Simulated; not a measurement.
Starting geometry of a relaxation of a model of amorphous Ti₂₀O₄₃Y₂, as a machine-learned potential (CHGNet) left it. It is a model cell: composition and starting density were chosen by hand, and all elements were melted together.

```yaml
crystal:
  lattice:
    - [9.32291, 0.00000, 0.00000]
    - [0.00000, 9.32291, 0.00000]
    - [0.00000, 0.00000, 9.32291]
  atoms:
    - { symbol: Ti, position: [0.25111, 0.86395, 0.18364] }
    - { symbol: Ti, position: [0.60683, 0.72633, 0.70877] }
    - { symbol: Ti, position: [0.64562, 0.19307, 0.50998] }
    - { symbol: Ti, position: [0.20888, 0.51964, 0.05656] }
    - { symbol: Ti, position: [0.01457, 0.09542, 0.60617] }
    - { symbol: Ti, position: [0.57562, 0.04452, 0.82827] }
    - { symbol: Ti, position: [0.52701, 0.74567, 0.07914] }
    - { symbol: Ti, position: [0.87834, 0.72439, 0.52724] }
    - { symbol: Ti, position: [0.89577, 0.81260, 0.17679] }
    - { symbol: Ti, position: [0.29557, 0.10816, 0.42352] }
    - { symbol: Ti, position: [0.29672, 0.93835, 0.82294] }
    - { symbol: Ti, position: [0.28500, 0.20070, 0.04448] }
    - { symbol: Ti, position: [0.45526, 0.51870, 0.47185] }
    - { symbol: Ti, position: [0.85408, 0.61125, 0.92208] }
    - { symbol: Ti, position: [0.72241, 0.48342, 0.26787] }
    - { symbol: Ti, position: [0.77910, 0.19100, 0.16914] }
    - { symbol: Ti, position: [0.19776, 0.79466, 0.56498] }
    - { symbol: Ti, position: [0.99398, 0.33689, 0.84586] }
    - { symbol: Ti, position: [0.86525, 0.99397, 0.91854] }
    - { symbol: Ti, position: [0.61578, 0.90204, 0.35309] }
    - { symbol: O, position: [0.52946, 0.54466, 0.67258] }
    - { symbol: O, position: [0.34844, 0.68731, 0.50305] }
    - { symbol: O, position: [0.72717, 0.92046, 0.78948] }
    - { symbol: O, position: [0.44577, 0.85816, 0.25897] }
    - { symbol: O, position: [0.88276, 0.31700, 0.27137] }
    - { symbol: O, position: [0.23018, 0.03108, 0.65669] }
    - { symbol: O, position: [0.48048, 0.89952, 0.97345] }
    - { symbol: O, position: [0.21717, 0.98232, 0.02475] }
    - { symbol: O, position: [0.04996, 0.34157, 0.66740] }
    - { symbol: O, position: [0.62130, 0.37163, 0.43607] }
    - { symbol: O, position: [0.70502, 0.12005, 0.96942] }
    - { symbol: O, position: [0.10956, 0.18032, 0.44842] }
    - { symbol: O, position: [0.36301, 0.39687, 0.01258] }
    - { symbol: O, position: [0.64727, 0.77951, 0.51836] }
    - { symbol: O, position: [0.06881, 0.64785, 0.53060] }
    - { symbol: O, position: [0.80929, 0.41025, 0.86432] }
    - { symbol: O, position: [0.15918, 0.47644, 0.22679] }
    - { symbol: O, position: [0.55326, 0.58514, 0.27876] }
    - { symbol: O, position: [0.21950, 0.92718, 0.38688] }
    - { symbol: O, position: [0.91828, 0.80181, 0.95579] }
    - { symbol: O, position: [0.83212, 0.14870, 0.54948] }
    - { symbol: O, position: [0.99430, 0.89919, 0.59163] }
    - { symbol: O, position: [0.68349, 0.83902, 0.16348] }
    - { symbol: O, position: [0.04559, 0.53433, 0.92265] }
    - { symbol: O, position: [0.49142, 0.05805, 0.47588] }
    - { symbol: O, position: [0.84536, 0.55866, 0.41747] }
    - { symbol: O, position: [0.65931, 0.34968, 0.11943] }
    - { symbol: O, position: [0.84459, 0.85048, 0.36503] }
    - { symbol: O, position: [0.62082, 0.63735, 0.92546] }
    - { symbol: O, position: [0.83014, 0.60523, 0.12685] }
    - { symbol: O, position: [0.32343, 0.15550, 0.23507] }
    - { symbol: O, position: [0.39875, 0.14701, 0.88942] }
    - { symbol: O, position: [0.68159, 0.09396, 0.30750] }
    - { symbol: O, position: [0.08377, 0.76512, 0.20318] }
    - { symbol: O, position: [0.21395, 0.77488, 0.76889] }
    - { symbol: O, position: [0.11401, 0.27677, 0.00078] }
    - { symbol: O, position: [0.32206, 0.68920, 0.08216] }
    - { symbol: O, position: [0.59543, 0.20912, 0.70795] }
    - { symbol: O, position: [0.47246, 0.88613, 0.72233] }
    - { symbol: O, position: [0.81008, 0.66584, 0.71424] }
    - { symbol: O, position: [0.32296, 0.38536, 0.46933] }
    - { symbol: O, position: [0.97554, 0.11833, 0.81456] }
    - { symbol: O, position: [0.90688, 0.02030, 0.11918] }
    - { symbol: Y, position: [0.56911, 0.38601, 0.88189] }
    - { symbol: Y, position: [0.05879, 0.41780, 0.42971] }
```

Calculation: PBE, scalar-relativistic without spin-orbit coupling (plane waves to 420 eV, PAW). Sampling: the zone centre alone; Fermi-Dirac width 0.02 eV; no spin polarisation. The cell may change its shape at fixed volume.

Cut-offs for bonds: Ti-Ti 3.12 Å, Ti-O 2.62 Å, Ti-Y 3.43 Å, O-O 1.58 Å, O-Y 2.82 Å, Y-Y 3.74 Å. Two cations that share two anions don't count as bonded, nor two that share one unless they lie closer than Ti-Ti 3.04 Å, Ti-Y 3.34 Å, Y-Y 3.64 Å.

### Question
What does the relaxation do?

### Answer
The energy falls by 14 meV/atom in 24 steps, and the largest force component goes from 0.52 to 0.027 eV/Å. The calculation finished and met its thresholds. Stress components of up to 0.5 GPa stay. Mean coordination at one set of cut-offs (metal atoms count anions alone where O, N, F or Cl are present): Ti 5.55 to 5.55, O 2.91 to 2.91, Y 7.00 to 7.00.

### Question
Which 6 atoms move most, and how (Å, apart from the cell's own change and a common shift)?

### Answer

```csv
atom,dx,dy,dz
O61,0.17,-0.35,-0.06
O54,0.05,0.38,0.00
Ti20,0.13,-0.30,-0.19
O51,-0.16,-0.31,-0.08
Ti1,0.13,0.31,0.10
Ti10,0.03,0.19,0.28
```
